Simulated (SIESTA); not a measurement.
## Several settings converged on AlSb (R3m, 2 atoms in the cell)

```yaml
crystal:
  lattice:
    - [0.00000, 3.06079, 3.06079]
    - [3.06079, 0.00000, 3.06079]
    - [3.06079, 3.06079, 0.00000]
  atoms:
    - { symbol: Al, position: [0.00472, 0.00472, 0.00472] }
    - { symbol: Sb, position: [0.25000, 0.25000, 0.25000] }
```

Base method: GGA PBE, numerical atomic orbitals DZP, PseudoDojo PBE standard norm-conserving potentials (rewritten from UPF to PSML) (SIESTA).

Base settings: XC.functional = GGA; XC.authors = PBE; potentials = PseudoDojo PBE standard; PAO.BasisSize = DZP; PAO.EnergyShift = 0.01 Ry; MeshCutoff = 300 Ry; kgrid.MonkhorstPack = 3 3 3; OccupationFunction = FD; ElectronicTemperature = 0.01 eV; MaxSCFIterations = 150.

Core times come from one kind of shared machine, to one figure; runs under 30 s give none.

**The cutoff of the real-space grid**

The second cell is the first with its lattice scaled by 0.98.

The mesh stays at the base's, so the ladder's end is converged at best in this setting alone.

Only quantities that move along the ladder and can be compared are tabulated; the gap is left out on so coarse a mesh.

| MeshCutoff | free energy less the last step's (meV/atom) | energy of the compressed cell less the first (meV/atom) | pressure (GPa) |
|---|---|---|---|
| 120 Ry (127 Ry used) | -97.63 | 70.79 | 4.53 |
| 180 Ry (199 Ry used) | -28.73 | 64.08 | 3.88 |
| 270 Ry (287 Ry used) | -10.14 | 62.27 | 3.71 |
| 330 Ry (354 Ry used) | -5.38 | 61.78 | 3.66 |
| 405 Ry (510 Ry used) | -1.55 | 61.42 | 3.63 |
| 525 Ry (553 Ry used) | -1.12 | 60.99 | 3.62 |
| 720 Ry (797 Ry used) | 0.00 | 61.26 | 3.61 |

Coarsest MeshCutoff that holds the free energy within 5 meV/atom of the last step, with all finer ones: 405 Ry (510 Ry used); the step before is off by 5.4 meV/atom.

Coarsest MeshCutoff that holds the energy of the compressed cell less the first within 2 meV/atom of the last step, with all finer ones: 270 Ry (287 Ry used); the step before is off by 2.8 meV/atom.

Coarsest MeshCutoff that holds the pressure within 0.5 GPa of the last step, with all finer ones: 180 Ry (199 Ry used); the step before is off by 0.92 GPa.

**The cutoff of the real-space grid in other steps, with the same potential files**

The second cell is the first with its lattice scaled by 0.98.

The mesh stays at the base's, so the ladder's end is converged at best in this setting alone.

Only quantities that move along the ladder and can be compared are tabulated; the gap is left out on so coarse a mesh.

```csv
MeshCutoff,free energy less the last step's (meV/atom),energy of the compressed cell less the first (meV/atom),pressure (GPa)
135 Ry (199 Ry used),-28.22,64.08,3.88
210 Ry (227 Ry used),-19.48,63.32,3.81
255 Ry (287 Ry used),-9.64,62.27,3.71
450 Ry (510 Ry used),-1.04,61.42,3.63
600 Ry (645 Ry used),0.00,61.32,3.61
```

Coarsest MeshCutoff that holds the free energy within 5 meV/atom of the last step, with all finer ones: 450 Ry (510 Ry used); the step before is off by 9.6 meV/atom.

Coarsest MeshCutoff that holds the energy of the compressed cell less the first within 0.2 meV/atom of the last step, with all finer ones: 450 Ry (510 Ry used); the step before is off by 0.95 meV/atom.

Coarsest MeshCutoff that holds the pressure within 0.05 GPa of the last step, with all finer ones: 450 Ry (510 Ry used); the step before is off by 0.10 GPa.

**The relaxed cell against the cutoff**

On AlSb (F-43m, 2 atoms in the cell): atoms on their sites.

In this ladder: MD.TypeOfRun = FIRE; MD.Steps = 40; MD.MaxForceTol = 0.02 eV/Ang; MD.VariableCell = true; MD.MaxStressTol = 0.05 GPa.

The mesh stays at the base's, so the ladder's end is converged at best in this setting alone.

Only quantities that move along the ladder and can be compared are tabulated; the gap is left out on so coarse a mesh.

```tsv
MeshCutoff	relaxed volume (Å³/atom)	relaxation steps	core time / last (rough)
180 Ry (189 Ry used)	30.774	15	0.3
210 Ry (216 Ry used)	30.731	8	0.2
255 Ry (274 Ry used)	30.672	8	0.2
300 Ry (338 Ry used)	30.648	8	0.4
450 Ry (488 Ry used)	30.627	8	0.7
600 Ry (617 Ry used)	30.621	8	1
```

Coarsest MeshCutoff that holds the relaxed volume within 0.061 Å³/atom of the last step, with all finer ones: 255 Ry (274 Ry used), at about 0.2 of the last step's time; the step before is off by 0.11 Å³/atom.

At the lowest cutoff the cell relaxes to a volume 0.5 % larger than at the highest.

On the base run: the starting cell has typed, rounded lattice constants, without a prior relaxation at this level. Its lattice was rescaled by up to half a per cent. One atom was moved a little off its site on purpose. Values carry the incompleteness of an atom-centred basis.

Left out of this page: 7 runs of the series outside the window shown, repeating another row's setting, or not comparable.
